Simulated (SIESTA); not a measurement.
# A short convergence ladder for MoSi2 (I4/mmm, 3 atoms in the cell)

```
MoSi2
1.0
   -1.59698     1.59698     3.90537
    1.59698    -1.59698     3.90537
    1.59698     1.59698    -3.90537
Si Mo
2 1
Direct
  0.66500   0.66500   0.00000
  0.33500   0.33500   0.00000
  0.00000   0.00000   0.00000
```

Base method: GGA PBE, numerical atomic orbitals DZP, PseudoDojo PBE standard norm-conserving potentials (rewritten from UPF to PSML) (SIESTA).

Base settings: XC.functional = GGA; XC.authors = PBE; potentials = PseudoDojo PBE standard; PAO.BasisSize = DZP; PAO.EnergyShift = 0.01 Ry; MeshCutoff = 400 Ry; kgrid.MonkhorstPack = 7 7 7; OccupationFunction = MP; OccupationMPOrder = 0; ElectronicTemperature = 0.1 eV.

Core times come from one kind of shared machine, to one figure; runs under 30 s give none. Load on the machine alone can change them by a factor of two, as the three runs of 16 steps below show, so the step count is the better guide to cost.

**The force threshold of a relaxation**

On MoSi2 (I4mm, 3 atoms in the cell): one atom moved by 0.15 angstrom.

In this ladder: MD.TypeOfRun = FIRE; MD.Steps = 40.

The mesh stays at the base's, so the ladder's end is converged at best in this setting alone.

Only quantities that move along the ladder and can be compared are tabulated. In the last row the largest force left, 0.0011 eV/Å, is slightly above the threshold of 0.001 eV/Å, though the run ended before its limit of 40 steps.

| MD.MaxForceTol | free energy less the last step's (meV/atom) | largest force left (eV/Å) | relaxation steps | core time / last (rough) |
|---|---|---|---|---|
| 0.2 eV/Ang | 0.46 | 0.1935 | 12 | 0.3 |
| 0.1 eV/Ang | 0.05 | 0.0669 | 15 | 0.5 |
| 0.05 eV/Ang | 0.00 | 0.0176 | 16 | 0.4 |
| 0.03 eV/Ang | 0.00 | 0.0176 | 16 | 0.8 |
| 0.02 eV/Ang | 0.00 | 0.0176 | 16 | 0.4 |
| 0.005 eV/Ang | 0.00 | 0.0014 | 30 | 0.9 |
| 0.001 eV/Ang | 0.00 | 0.0011 | 37 | 1 |

Coarsest MD.MaxForceTol that holds the largest force left within 0.02 eV/Å of the last step, with all finer ones: 0.05 eV/Ang, with 16 relaxation steps against 37; the step before is off by 0.066 eV/Å.

Coarsest MD.MaxForceTol that holds the free energy within 0.2 meV/atom of the last step, with all finer ones: 0.1 eV/Ang; the step before is off by 0.46 meV/atom.

On the base run: the starting cell has typed, rounded lattice constants, without a prior relaxation at this level. Its lattice was rescaled by up to half a per cent. Spin polarisation is off. Values carry the incompleteness of an atom-centred basis. In the base run, with a pressure of about 6 GPa the cell is away from its equilibrium volume at this level.
